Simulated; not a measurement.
## Point defects in BaF2

Base system: an 18-atom supercell of BaF2 in the fluorite structure (space group Fm-3m, No. 225; a = 6.195 Å) at its relaxed geometry.

One neutral defect a cell, atoms relaxed at fixed cell.

All numbers come from an electronic-structure code, r2SCAN, PAW, cutoff 500 eV, no SOC.

```csv
change,total moment of the cell,largest displacement of a host atom from its site in the perfect cell,gap of the supercell
perfect supercell,–,–,7.41 eV
Eu on a Ba site (arrangement B),7.0 μB,0.10 Å,0.54 eV
"Eu on a Ba site, symmetric start (arrangement A)",7.0 μB,0.09 Å,0.55 eV
Be on a Ba site,[?],[?],[?]
```

### Question
Complete the table.

### Answer

- Be on a Ba site, total moment of the cell: 0.0 μB
- Be on a Ba site, largest displacement of a host atom from its site in the perfect cell: 1.05 Å
- Be on a Ba site, gap of the supercell: 6.75 eV

Other magnetic orders, which the real material may have, were not ruled out. The state of the 4f shell was not checked for lower solutions. In so small a cell the defect repeats every few ångströms: this is an ordered compound, not a dilute defect. Defects with a symmetric start kept the site's symmetry and may sit on a saddle; the others started slightly shaken. Seeded moments were not kept for Be on a Ba site.
